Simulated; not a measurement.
Structure of molten Si$_{20}$B$_{10}$N$_{30}$ (periodic cell): The frame is taken from the liquid, at a set temperature of 3300 K (mean kinetic temperature of the stretch 3719 K), run with the CHGNet potential and a short-range wall. N atoms were pushed apart under 1.9 Å during the dynamics, to hinder bonds among them. The volume is set by the preparation, not predicted. It is a model cell: composition and starting density were chosen by hand, and all elements were melted together. Formal charges leave 20 electrons over. Levels lie close to the Fermi energy in this frame, and no moments were tried. The stretch lasted under a few ps.

```yaml
crystal:
  lattice:
    - [9.10240, 0.00000, 0.00000]
    - [0.00000, 9.10240, 0.00000]
    - [0.00000, 0.00000, 9.10240]
  atoms:
    - { symbol: Si, position: [0.39109, 0.56566, 0.22734] }
    - { symbol: Si, position: [0.77772, 0.92571, 0.57327] }
    - { symbol: Si, position: [0.56833, 0.37780, 0.15971] }
    - { symbol: Si, position: [0.74984, 0.37354, 0.84401] }
    - { symbol: Si, position: [0.47437, 0.58347, 0.46854] }
    - { symbol: Si, position: [0.37067, 0.87003, 0.40968] }
    - { symbol: Si, position: [0.43202, 0.41006, 0.73467] }
    - { symbol: Si, position: [0.45623, 0.80382, 0.74151] }
    - { symbol: Si, position: [0.08222, 0.89823, 0.22473] }
    - { symbol: Si, position: [0.79012, 0.49184, 0.46378] }
    - { symbol: Si, position: [0.85228, 0.07002, 0.30229] }
    - { symbol: Si, position: [0.30568, 0.27463, 0.46947] }
    - { symbol: Si, position: [0.94197, 0.85135, 0.87711] }
    - { symbol: Si, position: [0.24325, 0.30262, 0.99251] }
    - { symbol: Si, position: [0.13527, 0.73595, 0.75986] }
    - { symbol: Si, position: [0.72375, 0.85396, 0.16795] }
    - { symbol: Si, position: [0.12414, 0.40849, 0.18103] }
    - { symbol: Si, position: [0.35175, 0.54046, 0.94827] }
    - { symbol: Si, position: [0.55012, 0.09868, 0.00742] }
    - { symbol: Si, position: [0.58798, 0.16125, 0.40483] }
    - { symbol: B, position: [0.84870, 0.13273, 0.81176] }
    - { symbol: B, position: [0.85783, 0.67365, 0.70471] }
    - { symbol: B, position: [0.07433, 0.25606, 0.37925] }
    - { symbol: B, position: [0.78615, 0.14605, 0.08555] }
    - { symbol: B, position: [0.75073, 0.20468, 0.60763] }
    - { symbol: B, position: [0.54891, 0.10006, 0.74108] }
    - { symbol: B, position: [0.14489, 0.08010, 0.83642] }
    - { symbol: B, position: [0.98096, 0.66684, 0.07650] }
    - { symbol: B, position: [0.16769, 0.71275, 0.47676] }
    - { symbol: B, position: [0.35062, 0.03788, 0.21966] }
    - { symbol: N, position: [0.95629, 0.58496, 0.62164] }
    - { symbol: N, position: [0.41432, 0.08901, 0.38649] }
    - { symbol: N, position: [0.50188, 0.71878, 0.31162] }
    - { symbol: N, position: [0.51090, 0.53294, 0.07936] }
    - { symbol: N, position: [0.03070, 0.67722, 0.91579] }
    - { symbol: N, position: [0.22375, 0.54995, 0.13191] }
    - { symbol: N, position: [0.72874, 0.29346, 0.48551] }
    - { symbol: N, position: [0.02970, 0.14334, 0.29577] }
    - { symbol: N, position: [0.72275, 0.93503, 0.36919] }
    - { symbol: N, position: [0.42737, 0.43994, 0.39327] }
    - { symbol: N, position: [0.51456, 0.99268, 0.84095] }
    - { symbol: N, position: [0.44354, 0.24119, 0.10752] }
    - { symbol: N, position: [0.91577, 0.75229, 0.21349] }
    - { symbol: N, position: [0.22126, 0.20127, 0.85513] }
    - { symbol: N, position: [0.17618, 0.37544, 0.36939] }
    - { symbol: N, position: [0.63735, 0.10071, 0.60698] }
    - { symbol: N, position: [0.73721, 0.73991, 0.62841] }
    - { symbol: N, position: [0.75291, 0.23510, 0.19048] }
    - { symbol: N, position: [0.16185, 0.84110, 0.41302] }
    - { symbol: N, position: [0.41621, 0.87875, 0.58881] }
    - { symbol: N, position: [0.73557, 0.00205, 0.04633] }
    - { symbol: N, position: [0.21235, 0.42856, 0.88175] }
    - { symbol: N, position: [0.90440, 0.16204, 0.62876] }
    - { symbol: N, position: [0.29738, 0.62113, 0.50876] }
    - { symbol: N, position: [0.13469, 0.92848, 0.84285] }
    - { symbol: N, position: [0.24495, 0.94419, 0.16663] }
    - { symbol: N, position: [0.55449, 0.23897, 0.82748] }
    - { symbol: N, position: [0.30823, 0.68267, 0.82233] }
    - { symbol: N, position: [0.56595, 0.53263, 0.80390] }
    - { symbol: N, position: [0.79388, 0.21620, 0.92716] }
```

Level of theory: PBE, scalar-relativistic without spin-orbit coupling (plane waves to 420 eV, PAW). Sampling: the zone centre alone; Fermi-Dirac width 0.1 eV; no spin polarisation. One k-point is coarse where levels lie close to the Fermi energy, as here: forces can move by some tenths of an eV/Å on a denser mesh.

**Question.** What static pressure (without the ions' kinetic part) does the frame have on this sampling and cutoff?

**Answer.** 0.81 GPa

**Question.** Which atoms bear the largest forces, and how large is the r.m.s. force component?

**Answer.** N40 (9.88 eV/Å along [-0.06, -0.74, -0.67]), Si5 (8.91 eV/Å along [0.37, 0.77, 0.52]), N52 (8.38 eV/Å along [0.24, 0.87, -0.43]), Si14 (7.70 eV/Å along [0.14, -0.63, 0.77]), N44 (7.56 eV/Å along [-0.18, -0.93, -0.33]), B29 (7.54 eV/Å along [0.52, -0.72, 0.46]), N48 (6.50 eV/Å along [-0.21, 0.37, 0.91]), B24 (6.49 eV/Å along [0.21, -0.24, -0.95]). The r.m.s. component is 2.47 eV/Å.
